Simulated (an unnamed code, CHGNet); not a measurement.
For TaS2 (P6₃/mmc, No. 194; undistorted form, which takes a superstructure on cooling), the machine-learned potential CHGNet 0.3.0 (trained on PBE and PBE+U data) gives:

```
Property                           Value
------------------------------  --------
equilibrium lattice constant a   3.345 Å
c axis length                   13.612 Å
```

Question: What does PBEsol (PAW; the unnamed code) give for the same quantities?

Answer: 
- lattice constant a: 3.294 Å (drops by 1.5 %)
- lattice parameter c: 12.094 Å (shrinks by 11 %)

Changes are worked out from the printed values.

Unless a cell is named, each level is at its own relaxed cell (CHGNet 0.3.0 21.99, PBEsol 18.93 Å³/atom).

Levels without +SOC leave out spin–orbit coupling, which shifts energies and cells of such heavy elements.

Caveats: CHGNet 0.3.0 keeps the same layered structure, with S–Ta–S layers about as thick as in PBEsol; its longer c is a wider van der Waals gap between them, as plain PBE, which lacks dispersion, tends to give. The PBEsol run has no dispersion correction either. The unnamed code's density-functional and Hartree–Fock values are scalar-relativistic unless marked +SOC, with PAW data made under PBE.
